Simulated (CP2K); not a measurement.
A working CP2K input for MoCl5 (P-1, 12 atoms in the cell) (DFT PBEsol, GPW, DZVP-MOLOPT-SR-GTH basis, GTH-PBE potentials (GTH_POTENTIALS)):

```
&GLOBAL
  PROJECT bulk
  RUN_TYPE ENERGY_FORCE
  PRINT_LEVEL MEDIUM
&END GLOBAL
&FORCE_EVAL
  METHOD Quickstep
  STRESS_TENSOR ANALYTICAL
  &DFT
    BASIS_SET_FILE_NAME BASIS_MOLOPT
    POTENTIAL_FILE_NAME GTH_POTENTIALS
    &QS
      METHOD GPW
      EPS_DEFAULT 1E-11
    &END QS
    &MGRID
      CUTOFF 500
      REL_CUTOFF 60
      NGRIDS 5
    &END MGRID
    &SCF
      SCF_GUESS ATOMIC
      EPS_SCF 1E-6
      MAX_SCF 100
      ADDED_MOS 16
      &DIAGONALIZATION
        ALGORITHM STANDARD
      &END DIAGONALIZATION
      &MIXING
        METHOD BROYDEN_MIXING
        ALPHA 0.3
        NBUFFER 12
        BETA 1.5
      &END MIXING
      &SMEAR ON
        METHOD MARZARI_VANDERBILT
        SIGMA [eV] 0.2
      &END SMEAR
    &END SCF
    &KPOINTS
      SCHEME MONKHORST-PACK 3 3 2
      GAMMA_CENTERED T
    &END KPOINTS
    &XC
      &XC_FUNCTIONAL
        &PBE
          PARAMETRIZATION PBESOL
        &END PBE
      &END XC_FUNCTIONAL
    &END XC
    &PRINT
      &MO
        EIGENVALUES T
        OCCUPATION_NUMBERS T
        NDIGITS 8
        FILENAME mo
        &EACH
          QS_SCF 0
        &END EACH
        ADD_LAST NUMERIC
      &END MO
      &MULLIKEN ON
      &END MULLIKEN
    &END PRINT
  &END DFT
  &SUBSYS
    &CELL
      A 6.07400000 0.00000000 0.00000000
      B -2.90344900 5.92049500 0.00000000
      C -0.12790900 -3.24762800 8.44410200
      PERIODIC XYZ
    &END CELL
    &COORD
      Mo       4.58435643     0.77705487     2.39314295
      Mo      -1.54171443     1.89581213     6.05095905
      Cl      -0.55063309     2.62474258     3.84949722
      Cl       3.59327509     0.04812442     4.59460478
      Cl       0.33470145    -0.36881992     3.02788610
      Cl       2.70794055     3.04168692     5.41621590
      Cl       2.77976107     2.11769504     2.21995442
      Cl       0.26288093     0.55517196     6.22414758
      Cl       0.72819940     4.95028980     1.35730496
      Cl       2.31444260    -2.27742280     7.08679704
      Cl      -0.50987350     1.62869917     0.55579079
      Cl       3.55251550     1.04416783     7.88831121
    &END COORD
    &KIND Mo
      BASIS_SET DZVP-MOLOPT-SR-GTH-q14
      POTENTIAL GTH-PBE-q14
    &END KIND
    &KIND Cl
      BASIS_SET DZVP-MOLOPT-SR-GTH-q7
      POTENTIAL GTH-PBE-q7
    &END KIND
  &END SUBSYS
  &PRINT
    &FORCES ON
    &END FORCES
    &STRESS_TENSOR ON
    &END STRESS_TENSOR
  &END PRINT
&END FORCE_EVAL
```

The run converged in 23 iterations: free energy E − TS -7780.0154 eV; Fermi level (on the code's own zero) 2.88 eV; pressure -0.05 GPa; largest force (vector length) 0.352 eV/Å. Each of these slips is then made, one at a time:

(1)
```diff
+    &POISSON
+      PERIODIC NONE
+      POISSON_SOLVER MT
+    &END POISSON
```

(2)
```diff
-    POTENTIAL_FILE_NAME GTH_POTENTIALS
+    POTENTIAL_FILE_NAME PBE_GTH_POTENTIALS
```

### Question
Predict the outcome of each change.

### Answer

(1) A Poisson solver that does not fit the cell's periodicity. The run converged in 32 iterations without an error; against the sound input the free energy rises by 22.5 eV/atom, the pressure goes from -0.05 to -972.0 GPa and the largest force goes from 0.352 to 41.61 eV/Å. The full log also holds: “WARNING in pw_env_methods.F:755 :: The selected periodicities in the  sections &CELL and &POISSON do not match”.

(2) A potential or basis that cannot be found. The program stopped before any SCF iteration, with the message: The specified OLD file <PBE_GTH_POTENTIALS> cannot be opened. It does not exist..

The starting cell comes from a database of published, mostly measured structures (it also holds non-ambient and calculated ones), without a prior relaxation at this level. Spin polarisation is off. Values carry the incompleteness of an atom-centred basis. The potentials were made for another functional than the one used. Without a gap this mesh is coarse (it stands for a supercell whose shortest vector is 18 Å).

Left out of this page: some runs of the series outside the window shown, repeating another row's setting, or not comparable.
